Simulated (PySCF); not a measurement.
PySCF 2.14.0, B3LYP/def2-svp: Nb(NH2)3(SH)2 ([NH2][Nb]([NH2])([NH2])([SH])[SH]), 14 atoms. The geometry is a generated start, not checked to be a minimum at this level.

| Item | Value |
|---|---|
| task | energy and gradient |
| method | b3lyp |
| basis | def2-svp |
| mol.max_memory | 7000 MB |
| mf.init_guess | minao (default) |
| mf.DIIS | CDIIS (default) |
| mf.diis_space | 8 (default) |
| mf.conv_tol | 1e-09 (default) |
| mf.grids.level | 3 (default) |
| effective core potentials | those of the basis set, past Kr |
| basis functions (reference run) | 149 |
| grid points (reference run) | 180368 |

```xyz
14

Nb    -0.0609     0.0126     0.0402
N      1.7389    -0.2282    -0.7239
H      2.4199    -0.9264    -0.4277
H      2.1594     0.3189    -1.4747
N      0.1740    -1.1296     1.6101
H     -0.5063    -1.7707     2.0265
H      0.8971    -0.9956     2.3232
N     -0.7815     1.2571    -1.2812
H     -1.3398     2.1070    -1.1756
H     -0.8174     1.0289    -2.2772
S     -1.7339    -1.6235    -0.7971
H     -1.0758    -2.7290    -0.4653
S     -0.4971     1.8116     1.7090
H     -0.5767     2.8671     0.9136
```
Charge 0, spin multiplicity 1.

The reference run uses exact four-centre integrals. One run each, on a shared machine, so no times are given.

Settings tried, all else as in the reference:
- density fitting, auxbasis = autoaux
- density fitting
- density fitting of J alone, exact K
- density fitting, auxbasis = def2-universal-jfit

Problem. Which settings reproduce the reference to 1.0 meV/atom in energy, 10 meV/Å in forces (largest component)?

Solution. Within it: density fitting, auxbasis = autoaux; density fitting; density fitting of J alone, exact K. Outside: density fitting, auxbasis = def2-universal-jfit.

| setting | energy against the reference | difference in forces (largest component) |
|---|---|---|
| density fitting, auxbasis = autoaux | +0.0092 meV/atom | 0.84 meV/Å |
| density fitting | −0.14 meV/atom | 1.3 meV/Å |
| density fitting of J alone, exact K | −0.25 meV/atom | 1.5 meV/Å |
| density fitting, auxbasis = def2-universal-jfit | +1800 meV/atom | 670 meV/Å |

Total energies are compared; such shifts often cancel in part in energy differences. def2-universal-jfit is made for Coulomb alone and misses functions that exchange needs. No test of the SCF solution's stability was run. Also tried and not ranked: density fitting, auxbasis = def2-universal-jkfit (same energy as a listed run); COSX exchange (sgx_fit, pjs) with fitted J, mf.with_df.grids_level_i = 1, mf.with_df.grids_level_f = 1 (gradient came out as NaN); COSX exchange (sgx_fit, pjs) with fitted J, mf.with_df.grids_level_i = 1, mf.with_df.grids_level_f = 2 (default) (gradient came out as NaN); COSX exchange (sgx_fit, pjs) with fitted J, mf.with_df.grids_level_i = 1, mf.with_df.grids_level_f = 3 (gradient came out as NaN); COSX exchange (sgx_fit, pjs) with fitted J, mf.with_df.grids_level_i = 1, mf.with_df.grids_level_f = 4 (gradient came out as NaN). The tolerance is a choice made for this comparison.
